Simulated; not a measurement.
# Response to strain in PtS2

The parent structure is PtS2 in the CdI2 type structure (space group P-3m1, No. 164; layered; relaxed with 0.1 eV smearing). This level pulls the layers much too close together: c comes out far shorter than in real PtS2, and the crystal is metallic here, whereas real bulk PtS2 is a semiconductor. The pressures and B below belong to this collapsed state.

```yaml
crystal:
  lattice:
    - [3.55953, 0.00000, 0.00000]
    - [-1.77976, 3.08264, 0.00000]
    - [0.00000, 0.00000, 4.38247]
  atoms:
    - { symbol: Pt, position: [0.00000, 0.00000, 0.00000] }
    - { symbol: S, position: [0.33333, 0.66667, 0.27136] }
    - { symbol: S, position: [0.66667, 0.33333, 0.72864] }
```

Strains are applied to the cell and any free atomic positions relax.

Method: PBEsol-D3(BJ), PAW, cutoff 420 eV, no SOC.

Notes on the quantities. pressure: mean of the normal stresses, compression positive.

```
isotropic strain (%)  pressure (GPa)
--------------------  --------------
-3                              12.0
-2.5                             9.6
-2                               7.4
-0.5                               ?
0                                0.0
0.5                             -1.5
1.5                             -4.3
2.5                             -6.6
3                               -7.6
```

Problem. Fit P = P₀ − Bδ + Cδ² with δ = (1 + ε)³ − 1 to the rows shown and predict the withheld row.

Solution. Least squares on the printed values gives P₀ = 0.0 GPa, B = 110 GPa (at held cell shape), C = 301 GPa (largest residual 0.1 GPa); this predicts 1.7 GPa, and the run gives 1.7 GPa, in agreement.

Stability against distortions was not tested. The final runs are not spin-polarised.
